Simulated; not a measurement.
The starting structures come from a database of crystals and need not be the phases stable at ambient conditions.

Here is the system:

```xyz
16
Lattice="6.7033 0.0000 0.0000 0.0000 6.8499 0.0000 0.0000 0.0000 7.7665" Properties=species:S:1:pos:R:3 pbc="T T T"
K      1.6758     5.4884     3.8833
K      5.0275     1.3615     3.8833
K      5.0275     1.3615     0.0000
K      1.6758     5.4884     0.0000
C      1.9253     1.5871     5.8249
C      4.7780     5.2629     1.9416
C      1.4263     1.5871     1.9416
C      5.2770     5.2629     5.8249
S      0.7396     2.7070     5.8249
S      5.9638     4.1430     1.9416
S      2.6121     2.7070     1.9416
S      4.0912     4.1430     5.8249
N      6.1419     6.0847     5.8249
N      0.5615     0.7652     1.9416
N      3.9131     6.0847     1.9416
N      2.7902     0.7652     5.8249
```

Space group of this cell: Pbcm. The cell is taken as given; by r2SCAN its mean pressure is -1.7 GPa.

Transport runs along the normal of the first two printed cell vectors.

The gap is the functional's own, uncorrected, and κ follows it; spin-orbit coupling is left out. Mid-gap values are interpolated between the computed energies.

Question: State the band gap and the smallest decay constant κ at mid-gap according to r2SCAN.

Answer: Gap 4.53 eV on a 6×6×4 mesh; κ = 0.433 1/Å, at the zone centre.
